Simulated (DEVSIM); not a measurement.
Structure: Co/Ta2O5/p-Ge capacitor, at 300 K.

Layer 1 from the left is Ta2O5, thickness (nm) 7.70. Layer 2 from the left is Ge, thickness (nm) 11000, Na (cm⁻³) 2.9e15.

Metal gate on the left, work function 5 eV. Fixed charge at the semiconductor interface 0 cm⁻² (in units of +e); no interface traps.

The device is made up for the run: typed textbook-type constants, with dimensions and the other settings drawn at random. Values at 300 K.

Ta2O5: gap (eV) 4.4, affinity (eV) 3.3, permittivity 24. Ge: gap (eV) 0.664, affinity (eV) 4, permittivity 16, Nc (cm⁻³) 1.04e19, Nv (cm⁻³) 6e18.

DEVSIM, 1D Poisson equation in equilibrium, Boltzmann statistics, complete ionisation; no quantum confinement or tunnelling. Metal contacts follow the ideal Schottky-Mott rule: no Fermi-level pinning, no interface dipoles.

### Question
What does the simulation give for the minimum of the low-frequency capacitance, the flat-band voltage?

### Answer
minimum of the low-frequency capacitance 0.0485 μF/cm²; flat-band voltage 0.53 V.
